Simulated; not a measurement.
A structure of (Si,Pb) alloy cell PbSi15 (diamond start) off equilibrium:

```
CELL_PARAMETERS angstrom
     -5.55811     5.55641     5.55870
      5.55290    -5.55582     5.55290
      5.55870     5.55641    -5.55811
ATOMIC_POSITIONS crystal
  Si 0.00535 0.25524 0.75219
  Si 0.99917 0.49837 0.50124
  Si 0.99414 0.74730 0.26887
  Si 0.24837 0.00193 0.75545
  Si 0.99976 0.02153 0.99976
  Si 0.24389 0.25056 0.49882
  Si 0.24937 0.49766 0.24937
  Si 0.50108 0.74639 0.75093
  Si 0.26887 0.74730 0.99414
  Pb 0.49634 0.99637 0.49634
  Si 0.49882 0.25056 0.24389
  Si 0.73241 0.48427 0.73241
  Si 0.50124 0.49837 0.99917
  Si 0.75093 0.74639 0.50108
  Si 0.75545 0.00193 0.24837
  Si 0.75219 0.25524 0.00535
  Si 0.25611 0.49944 0.00118
  Si 0.25163 0.74807 0.74455
  Si 0.23113 0.00270 0.50586
  Si 0.50083 0.25163 0.99876
  Si 0.25063 0.25235 0.25063
  Si 0.49465 0.49475 0.74781
  Si 0.50024 0.72847 0.50024
  Si 0.74907 0.00361 0.99892
  Si 0.50586 0.00270 0.23113
  Si 0.76759 0.26573 0.76759
  Si 0.74781 0.49475 0.49465
  Pb 0.00366 0.75363 0.00366
  Si 0.74455 0.74807 0.25163
  Si 0.99892 0.00361 0.74907
  Si 0.99876 0.25163 0.50083
  Si 0.00118 0.49944 0.25611
```

Computed with PBE (plane waves to 420 eV, PAW). Scalar-relativistic, without spin–orbit coupling. Its k-point mesh 4×4×4, Fermi–Dirac width 0.05 eV.

Task: What forces act on the atoms (eV/Å, in the order given), and what is the pressure?

Result: 
| atom | Fx | Fy | Fz |
|---|---|---|---|
| Si1 | -0.050 | -0.008 | 0.021 |
| Si2 | -0.045 | 0.069 | -0.013 |
| Si3 | 0.127 | 0.066 | -0.101 |
| Si4 | 0.008 | 0.095 | -0.002 |
| Si5 | 0.036 | -0.077 | 0.036 |
| Si6 | 0.041 | -0.099 | 0.006 |
| Si7 | 0.015 | 0.011 | 0.015 |
| Si8 | -0.041 | -0.005 | 0.052 |
| Si9 | -0.101 | 0.066 | 0.127 |
| Pb10 | -0.038 | 0.129 | -0.038 |
| Si11 | 0.006 | -0.099 | 0.041 |
| Si12 | -0.045 | -0.053 | -0.045 |
| Si13 | -0.013 | 0.069 | -0.045 |
| Si14 | 0.052 | -0.005 | -0.041 |
| Si15 | -0.002 | 0.095 | 0.008 |
| Si16 | 0.021 | -0.008 | -0.050 |
| Si17 | -0.041 | 0.099 | -0.006 |
| Si18 | -0.008 | -0.095 | 0.002 |
| Si19 | 0.101 | -0.066 | -0.127 |
| Si20 | 0.045 | -0.069 | 0.013 |
| Si21 | -0.015 | -0.011 | -0.015 |
| Si22 | 0.050 | 0.008 | -0.021 |
| Si23 | -0.036 | 0.077 | -0.036 |
| Si24 | -0.052 | 0.005 | 0.041 |
| Si25 | -0.127 | -0.066 | 0.101 |
| Si26 | 0.045 | 0.053 | 0.045 |
| Si27 | -0.021 | 0.008 | 0.050 |
| Pb28 | 0.038 | -0.129 | 0.038 |
| Si29 | 0.002 | -0.095 | -0.008 |
| Si30 | 0.041 | 0.005 | -0.052 |
| Si31 | 0.013 | -0.069 | 0.045 |
| Si32 | -0.006 | 0.099 | -0.041 |

Pressure: 0.05 GPa.
